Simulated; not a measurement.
A structure of (Ru,Os) alloy cell Os3Ru (hexagonal close-packed start) off equilibrium:

```yaml
crystal:
  lattice:
    - [0.00061, -4.77338, -4.33357]
    - [0.00086, 4.77360, -4.33382]
    - [5.51105, 0.00004, 4.33276]
  atoms:
    - { symbol: Ru, position: [0.58340, 0.41647, 0.24990] }
    - { symbol: Os, position: [0.20793, 0.54093, 0.99892] }
    - { symbol: Ru, position: [0.70703, 0.04169, 0.99924] }
    - { symbol: Os, position: [0.33478, 0.16631, 0.74991] }
    - { symbol: Os, position: [0.45928, 0.79077, 0.50088] }
    - { symbol: Os, position: [0.95922, 0.29284, 0.50177] }
    - { symbol: Os, position: [0.08322, 0.91782, 0.25078] }
    - { symbol: Ru, position: [0.83284, 0.66644, 0.74992] }
    - { symbol: Os, position: [0.54177, 0.20714, 0.49965] }
    - { symbol: Os, position: [0.16563, 0.33302, 0.24917] }
    - { symbol: Os, position: [0.66590, 0.83331, 0.24862] }
    - { symbol: Os, position: [0.29003, 0.95821, 0.99997] }
    - { symbol: Os, position: [0.41661, 0.58283, 0.75094] }
    - { symbol: Ru, position: [0.91767, 0.08370, 0.75036] }
    - { symbol: Os, position: [0.04196, 0.70875, 0.49973] }
    - { symbol: Os, position: [0.79272, 0.45978, 0.00024] }
```

Level of theory: PBE (plane waves to 420 eV, PAW). Scalar-relativistic, without spin–orbit coupling; the runs are not spin-polarised. Its k-point mesh 6×6×6, Fermi–Dirac width 0.05 eV.

### Question
What forces act on the atoms (eV/Å, in the order given), and what is the pressure?

### Answer
| atom | Fx | Fy | Fz |
|---|---|---|---|
| Ru1 | -0.034 | 0.033 | -0.010 |
| Os2 | 0.103 | 0.084 | -0.004 |
| Ru3 | 0.019 | 0.010 | 0.002 |
| Os4 | 0.045 | 0.088 | 0.031 |
| Os5 | -0.100 | 0.113 | -0.018 |
| Os6 | -0.118 | -0.057 | -0.012 |
| Os7 | -0.058 | -0.096 | 0.002 |
| Ru8 | -0.002 | -0.031 | 0.006 |
| Os9 | 0.048 | 0.040 | -0.002 |
| Os10 | 0.059 | 0.005 | -0.018 |
| Os11 | 0.102 | 0.005 | 0.032 |
| Os12 | -0.033 | -0.122 | -0.051 |
| Os13 | -0.058 | 0.007 | -0.068 |
| Ru14 | -0.006 | -0.002 | -0.002 |
| Os15 | 0.061 | -0.049 | 0.026 |
| Os16 | -0.029 | -0.030 | 0.085 |

Pressure: -2.66 GPa.
